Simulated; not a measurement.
Base system: HfC in the rock salt structure (space group Fm-3m, No. 225; relaxed with 0.1 eV smearing).

```xyz
2
Lattice="0.0000 2.3257 2.3257 2.3257 0.0000 2.3257 2.3257 2.3257 0.0000" Properties=species:S:1:pos:R:3 pbc="T T T"
C      0.0000     0.0000     0.0000
Hf     2.3257     2.3257     2.3257
```

Cartesian axes are those of the cell as printed.

Method: DFT with PBE, PAW potentials and a 420 eV plane-wave cutoff, scalar-relativistic without spin-orbit coupling.

Before the change:

| Property | Value |
|---|---|
| Space group | Fm-3m (No. 225) |
| Pressure | 0.0 GPa |

It is then changed as follows: the symmetric strain tensor [0.0025 0.0041 -0.0054; 0.0041 0.0096 0.0041; -0.0054 0.0041 0.0157]; the atoms relax in the strained cell.

Question: Predict the new energy relative to the base, space group and pressure.

Answer: The energy rises by 9.7 meV/atom; the space group changes from Fm-3m (No. 225) to P-1 (No. 2); the pressure goes from zero to -6.1 GPa.

Relaxations can't break the symmetry they start with, and stability was not tested.
